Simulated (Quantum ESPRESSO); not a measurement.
**Short convergence ladders for Ag₃Au (I4mm, 4 atoms in the cell)**

```
Ag3Au
1.0
   -2.05332     2.05332     4.08531
    2.05332    -2.05332     4.08531
    2.05332     2.05332    -4.08531
Ag Au
3 1
Direct
  0.75000   0.25000   0.50000
  0.25000   0.75000   0.50000
  0.50612   0.50612   0.00000
  0.00000   0.00000   0.00000
```

Base method: PBEsol, PSlibrary ultrasoft (PBE) pseudopotentials (plane waves; Quantum ESPRESSO).

Base settings: ecutwfc = 50 Ry; ecutrho = 450 Ry; occupations = smearing; smearing = gauss; degauss = 0.0073499 Ry; input_dft = pbesol; potentials = {Ag: Ag.pbe-n-rrkjus_psl.1.0.0.UPF, Au: Au.pbe-n-rrkjus_psl.1.0.0.UPF}; K_POINTS = automatic 4 4 4 0 0 0; conv_thr = 1e-10 Ry.

The count of work is k-points × plane waves × bands × iterations; it is no time. Core times come from one kind of shared machine, to one figure; runs under 30 s give none.

**The plane-wave cutoff**

Moved along: ecutrho.

The second cell is the first with its lattice scaled by 0.98.

The mesh stays at the base's, so the ladder's end is converged at best in this setting alone.

Only quantities that move along the ladder and can be compared are tabulated.

| ecutwfc | free energy less the last step's (meV/atom) | energy of the compressed cell less the first (meV/atom) | pressure (GPa) | largest difference of a force vector from the last step's (eV/Å) | count of work / last | core time / last (rough) |
|---|---|---|---|---|---|---|
| 17.5 Ry | 31770.70 | -262.37 | -787.61 | 0.173 | 0.058 | – |
| 22 Ry | 10605.01 | -42.96 | -381.79 | 0.135 | 0.068 | – |
| 28 Ry | 1998.11 | 5.08 | -112.31 | 0.065 | 0.15 | 0.2 |
| 50 Ry | 53.70 | 3.33 | -4.96 | 0.001 | 0.27 | 0.2 |
| 120 Ry | 0.00 | 3.39 | -3.47 | 0.000 | 1.0 | 1 |

Coarsest ecutwfc that holds the forces within 0.02 eV/Å of the last step, with all finer ones: 50 Ry, at 0.27 of the last step's count of work and about 0.2 of the last step's time; the step before is off by 0.065 eV/Å.

Coarsest ecutwfc that holds the energy of the compressed cell less the first within 0.2 meV/atom of the last step, with all finer ones: 50 Ry, at 0.27 of the last step's count of work and about 0.2 of the last step's time; the step before is off by 1.7 meV/atom.

Coarsest ecutwfc that holds the free energy within 5 meV/atom: not settled: the last two steps still differ by 54 meV/atom, over half the tolerance, so the ladder does not show it.

At the lowest cutoff the pressure lies 784 GPa under the last step's, the usual sign of Pulay stress in an incomplete plane-wave basis.

**The cutoff for other potential files**

Level: DFT, PBEsol, plane waves, SSSP 1.1.2 precision (PBE) pseudopotentials.

In this ladder: ecutrho = default; pseudopotentials = {Ag: Ag_ONCV_PBE-1.0.oncvpsp.upf, Au: Au_ONCV_PBE-1.0.oncvpsp.upf}.

The second cell is the first with its lattice scaled by 0.98.

The mesh stays at the base's, so the ladder's end is converged at best in this setting alone.

Only quantities that move along the ladder and can be compared are tabulated.

```csv
ecutwfc,free energy less the last step's (meV/atom),energy of the compressed cell less the first (meV/atom),pressure (GPa),largest difference of a force vector from the last step's (eV/Å),count of work / last,core time / last (rough)
34 Ry,859.17,-7.93,-63.37,0.035,0.11,0.06
52 Ry,1.10,-5.17,-4.63,0.000,0.21,0.2
75 Ry,0.20,-5.20,-4.59,0.000,0.35,0.2
150 Ry,0.00,-5.20,-4.59,0.000,1.0,1
```

Coarsest ecutwfc that holds the pressure within 0.1 GPa of the last step, with all finer ones: 52 Ry, at 0.21 of the last step's count of work and about 0.2 of the last step's time; the step before is off by 59 GPa.

Coarsest ecutwfc that holds the energy of the compressed cell less the first within 2 meV/atom of the last step, with all finer ones: 52 Ry, at 0.21 of the last step's count of work and about 0.2 of the last step's time; the step before is off by 2.7 meV/atom.

Coarsest ecutwfc that holds the free energy within 0.5 meV/atom of the last step, with all finer ones: 75 Ry, at 0.35 of the last step's count of work and about 0.2 of the last step's time; the step before is off by 1.1 meV/atom.

The energy difference between the two cells stays within 1 meV/atom of the last step's from 52 Ry on, the total only from 75 Ry on: much of the error is common to both cells and cancels.

At the lowest cutoff the pressure lies 58.8 GPa under the last step's, the usual sign of Pulay stress in an incomplete plane-wave basis.

**The density cutoff**

The mesh stays at the base's, so the ladder's end is converged at best in this setting alone.

Only quantities that move along the ladder and can be compared are tabulated.

| ecutrho | free energy less the last step's (meV/atom) | core time / last (rough) |
|---|---|---|
| 100 Ry | -0.96 | 0.4 |
| 200 Ry | -0.08 | 0.6 |
| 450 Ry | 0.00 | 0.6 |
| 800 Ry | 0.00 | 1 |

Coarsest ecutrho that holds the free energy within 0.5 meV/atom of the last step, with all finer ones: 200 Ry; the step before is off by 0.96 meV/atom.

On the base run: the starting cell comes from a database of computed structures (which also holds hypothetical and non-ambient phases and stackings), without a prior relaxation at this level. Its lattice was rescaled by up to half a per cent. One atom was moved a little off its site on purpose. In the base run, with a pressure of about -5 GPa the cell is away from its equilibrium volume at this level. Without a gap this mesh is coarse (it stands for a supercell whose shortest vector is 16 Å).
